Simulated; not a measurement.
Response to strain in CoSi

Start from CoSi (space group P2_13, No. 198; non-magnetic).

```yaml
crystal:
  lattice:
    - [4.43111, 0.00000, 0.00000]
    - [0.00000, 4.43111, 0.00000]
    - [0.00000, 0.00000, 4.43111]
  atoms:
    - { symbol: Co, position: [0.14502, 0.14502, 0.14502] }
    - { symbol: Co, position: [0.64502, 0.35498, 0.85498] }
    - { symbol: Co, position: [0.85498, 0.64502, 0.35498] }
    - { symbol: Co, position: [0.35498, 0.85498, 0.64502] }
    - { symbol: Si, position: [0.84316, 0.84316, 0.84316] }
    - { symbol: Si, position: [0.34316, 0.65684, 0.15684] }
    - { symbol: Si, position: [0.15684, 0.34316, 0.65684] }
    - { symbol: Si, position: [0.65684, 0.15684, 0.34316] }
```

Cartesian axes are those of the cell as printed.

Strains are applied to the cell and any free atomic positions relax; under biaxial strain the out-of-plane vector relaxes too.

Calculations: PBE, no SOC, earlier PAW set.

Notes on the quantities. energy relative to the base: free energy F; pressure: mean of the normal stresses, compression positive.

```tsv
variant	volume per atom	energy relative to the base	pressure
base	10.88 Å³	0 meV/atom	0.0 GPa
biaxial strain −1.04 %, plane normal [111], relaxed out of plane	10.73 Å³	+3.1 meV/atom	3.0 GPa
uniaxial strain ε_xx = −5.35 %	10.29 Å³	+43 meV/atom	14.6 GPa
uniaxial strain ε_xx = +3.67 %	11.27 Å³	+15 meV/atom	-6.9 GPa
uniaxial strain ε_zz = −0.58 %	10.81 Å³	+0.4 meV/atom	1.3 GPa
uniaxial strain ε_zz = +2.59 %	11.16 Å³	+7.6 meV/atom	-5.1 GPa
tensor shear ε_xz = −2.70 %	10.87 Å³	+12 meV/atom	0.5 GPa
tensor shear ε_yz = −2.32 %	10.87 Å³	[?]	[?]
```

Task: Complete the table.

Result: 
- tensor shear ε_yz = −2.32 %, energy relative to the base: +8.8 meV/atom
- tensor shear ε_yz = −2.32 %, pressure: 0.4 GPa

No phonon test of stability was made. Seeded moments were not kept for the base. The final runs are not spin-polarised.
